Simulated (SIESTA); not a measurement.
## A self-consistent single point of a (001) slab of LaB6 (cut from a parent of space group no. 221; 14 atoms in the cell) with SIESTA

Method of the run: SIESTA 5.4.2 with GGA PBE, numerical atomic orbitals DZP, PseudoDojo PBE standard norm-conserving potentials (rewritten from UPF to PSML).

Input:

```
# files in the folder: La.psml B.psml (PseudoDojo PBE standard)
SystemName  LaB6
SystemLabel LaB6

NumberOfAtoms                14
NumberOfSpecies              2
%block ChemicalSpeciesLabel
  1 57 La
  2 5 B
%endblock ChemicalSpeciesLabel
LatticeConstant              1.0 Ang
%block LatticeVectors
     4.101533000    0.000000000    0.000000000
     0.000000000    4.101533000    0.000000000
     0.000000000    0.000000000   21.059000000
%endblock LatticeVectors
AtomicCoordinatesFormat      Ang
%block AtomicCoordinatesAndAtomicSpecies
     0.000000000    0.000000000    9.076407941  1
     0.000000000    0.000000000   13.228990033  1
     3.281718584    2.050766500    6.999990541  2
     0.819814416    2.050766500    6.999990541  2
     2.050766500    3.281718584    6.999990541  2
     2.050766500    0.819814416    6.999990541  2
     2.050766500    2.050766500    8.246304279  2
     2.050766500    2.050766500    9.906406308  2
     3.281718584    2.050766500   11.152698987  2
     0.819814416    2.050766500   11.152698987  2
     2.050766500    3.281718584   11.152698987  2
     2.050766500    0.819814416   11.152698987  2
     2.050766500    2.050766500   12.398907430  2
     2.050766500    2.050766500   14.059009459  2
%endblock AtomicCoordinatesAndAtomicSpecies

XC.functional                GGA
XC.authors                   PBE
PAO.BasisSize                DZP
PAO.EnergyShift              0.01 Ry
MeshCutoff                   350 Ry
%block kgrid.MonkhorstPack
    8   0   0  0.0
    0   8   0  0.0
    0   0   1  0.0
%endblock kgrid.MonkhorstPack
OccupationFunction           FD
ElectronicTemperature        50.0 meV

MaxSCFIterations             150
SCF.Mixer.Method             Broyden
SCF.Mixer.Weight             0.1
SCF.Mixer.History            8
SCF.DM.Tolerance             1.0E-04
Diag.ParallelOverK           true
WriteForces                  true
```

Output, abridged:

```
reinit: Reading from file input.fdf

reinit: System Name: LaB6
reinit: System Label: LaB6

coor:   Atomic-coordinates input format  =     Cartesian coordinates
coor:                                          (in Angstroms)

siesta: Atomic coordinates (Bohr) and species
siesta:      0.00000   0.00000  17.15193  1        1
siesta:      0.00000   0.00000  24.99917  1        2
siesta:      6.20155   3.87539  13.22806  2        3
siesta:      1.54922   3.87539  13.22806  2        4
siesta:      3.87539   6.20155  13.22806  2        5
siesta:      3.87539   1.54922  13.22806  2        6
siesta:      3.87539   3.87539  15.58326  2        7
siesta:      3.87539   3.87539  18.72039  2        8
siesta:      6.20155   3.87539  21.07555  2        9
siesta:      1.54922   3.87539  21.07555  2       10
siesta:      3.87539   6.20155  21.07555  2       11
siesta:      3.87539   1.54922  21.07555  2       12
siesta:      3.87539   3.87539  23.43054  2       13
siesta:      3.87539   3.87539  26.56768  2       14

siesta: System type = slab

initatomlists: Number of atoms, orbitals, and projectors:     14   194   160

siesta: ******************** Simulation parameters ****************************
redata: Spin configuration                          = none
redata: Time-Reversal Symmetry                      = T
redata: Number of Atomic Species                    =        2
redata: Mesh Cutoff                                 =   350.0000 Ry
redata: Net charge of the system                    =     0.0000 |e|
redata: Min. number of SCF Iter                     =        0
redata: Max. number of SCF Iter                     =      150
redata: SCF convergence failure will abort job
redata: SCF mix quantity                            = Hamiltonian
redata: Mix DM or H after convergence               =   F
redata: Recompute H after scf cycle                 =   F
redata: Mix DM in first SCF step                    =   T
   [... lines left out ...]
diag: Parallel distribution                         =     1 x     1
diag: Used triangular part                          = Lower
diag: Absolute tolerance                            =  0.100E-15
diag: Orthogonalization factor                      =  0.100E-05
diag: Memory factor                                 =  1.0000

superc: Internal auxiliary supercell:     5 x     5 x     1  =      25
superc: Number of atoms, orbitals, and projectors:    350   4850   4000

                        Single-point calculation

superc: Internal auxiliary supercell:     5 x     5 x     1  =      25
superc: Number of atoms, orbitals, and projectors:    350   4850   4000

outcell: Unit cell vectors (Ang):
        4.101533    0.000000    0.000000
        0.000000    4.101533    0.000000
        0.000000    0.000000   21.059000

outcell: Cell vector modules (Ang)   :    4.101533    4.101533   21.059000
outcell: Cell angles (23,13,12) (deg):     90.0000     90.0000     90.0000
outcell: Cell volume (Ang**3)        :    354.2666
new_DM -- step:     1
Initializing Density Matrix...

Attempting to read DM from file... Failed...
DM filled with atomic data:

InitMesh: MESH = 48 x 48 x 240 = 552960
InitMesh: Mesh cutoff (required, used) =   350.000   358.962 Ry

stepf: Fermi-Dirac step function
        iscf     Eharris(eV)        E_KS(eV)     FreeEng(eV)     dDmax    Ef(eV) dHmax(eV)
   scf:    1    -2712.266221    -2828.382566    -2828.421628  1.852308 -6.461860 30.040035
   scf:    2    -2400.213904    -2743.904673    -2743.920081  0.555832 -6.255843 58.752771
   scf:    3    -2889.451291    -2860.423583    -2860.475501  0.393439 -6.369331 10.068810
   scf:    4    -2757.171104    -2833.838839    -2833.899919  0.225380 -5.739087 28.238027
   scf:    5    -2827.889477    -2830.895628    -2830.958561  0.012018 -5.736305 29.470273
   scf:    6    -2866.847481    -2866.182083    -2866.207960  0.150769 -5.753581  1.310373
   [... 6 lines left out ...]
   scf:   13    -2866.307322    -2866.307442    -2866.335607  0.000443 -5.668830  0.019003
   scf:   14    -2866.307643    -2866.307562    -2866.335637  0.000562 -5.669565  0.013565
   scf:   15    -2866.307545    -2866.307556    -2866.335645  0.000234 -5.669826  0.002665
   scf:   16    -2866.307558    -2866.307557    -2866.335647  0.000160 -5.669863  0.001258
   scf:   17    -2866.307563    -2866.307560    -2866.335647  0.000075 -5.669879  0.000873
SCF Convergence by DM+H criterion
max |DM_out - DM_in|         :     0.0000754295
max |H_out - H_in|      (eV) :     0.0008727681
SCF cycle converged after 17 iterations

Using DM_out to compute the final energy and forces

siesta: E_KS(eV) =            -2866.3076

siesta: E_KS - E_eggbox =     -2866.3076

siesta: Atomic forces (eV/Ang):
     1    0.000000    0.000000   -1.492381
     2    0.000000    0.000000    0.337643
     3    0.591249   -0.000000    0.114441
     4   -0.591249   -0.000000    0.114441
     5   -0.000000    0.591249    0.114441
     6   -0.000000   -0.591249    0.114441
     7    0.000000   -0.000000   -0.211618
     8    0.000000    0.000000   -0.109828
     9    0.122772    0.000000   -0.116116
    10   -0.122772    0.000000   -0.116116
    11    0.000000    0.122772   -0.116116
    12    0.000000   -0.122772   -0.116116
    13    0.000000    0.000000    1.187866
    14   -0.000000   -0.000000    0.296338
   Tot   -0.000000   -0.000000    0.001319
   Max    1.492381
   Res    0.360615    sqrt( Sum f_i^2 / 3N )
   Max    1.492381    constrained

Stress tensor Voigt[x,y,z,yz,xz,xy] (kbar):      -19.45      -19.45      -22.61       -0.00       -0.00       -0.00
(Free)E + p*V (eV/cell)    -2861.8023
Target enthalpy (eV/cell)    -2866.3356

siesta: Program's energy decomposition (eV):
siesta: Ebs     =      -896.523811
siesta: Eions   =      4601.529913
siesta: Ena     =      1256.629187
siesta: Ekin    =      1084.198251
siesta: Enl     =       244.733103
siesta: Eso     =         0.000000
siesta: Edftu   =         0.000000
siesta: DEna    =        -0.968814
siesta: DUscf   =         3.696885
siesta: DUext   =         0.000000
siesta: Ex      =      -768.275812
siesta: Ec      =       -84.790447
siesta: Exc     =      -853.066259
siesta: Eharris =     -2866.307563
siesta: Etot    =     -2866.307560
siesta: FreeEng =     -2866.335647

siesta: Atomic forces (eV/Ang):
siesta:      1    0.000000    0.000000   -1.492381
siesta:      2    0.000000    0.000000    0.337643
siesta:      3    0.591249   -0.000000    0.114441
siesta:      4   -0.591249   -0.000000    0.114441
siesta:      5   -0.000000    0.591249    0.114441
siesta:      6   -0.000000   -0.591249    0.114441
siesta:      7    0.000000   -0.000000   -0.211618
siesta:      8    0.000000    0.000000   -0.109828
siesta:      9    0.122772    0.000000   -0.116116
siesta:     10   -0.122772    0.000000   -0.116116
siesta:     11    0.000000    0.122772   -0.116116
siesta:     12    0.000000   -0.122772   -0.116116
siesta:     13    0.000000    0.000000    1.187866
siesta:     14   -0.000000   -0.000000    0.296338
siesta: ----------------------------------------
siesta:    Tot   -0.000000   -0.000000    0.001319

siesta: Stress tensor (static) (eV/Ang**3):
siesta:    -0.012140   -0.000000   -0.000000
siesta:    -0.000000   -0.012140   -0.000000
siesta:    -0.000000   -0.000000   -0.014109

siesta: Cell volume =        354.266564 Ang**3

siesta: Pressure (static):
siesta:                Solid            Molecule  Units
siesta:           0.00013937          0.00005217  Ry/Bohr**3
siesta:           0.01279638          0.00478972  eV/Ang**3
siesta:          20.50206720          7.67398025  kBar

siesta: Electric dipole (a.u.)  =    0.000000    0.000000    0.074052
siesta: Electric dipole (Debye) =    0.000000    0.000000    0.188221
```

The run converged in 17 iterations.

The starting cell comes from a database of computed structures (which also holds hypothetical and non-ambient phases and stackings), without a prior relaxation at this level. The slab is cut from that crystal, and its faces are unrelaxed. Its lattice was rescaled in the plane by a random factor within 2.5 % of one. Spin polarisation is off, though cut faces can carry moments; the slab shows no gap. Values carry the incompleteness of an atom-centred basis. Forces in this geometry exceed 1 eV/Å.

Cost on one core of a shared machine: roughly 2 min.
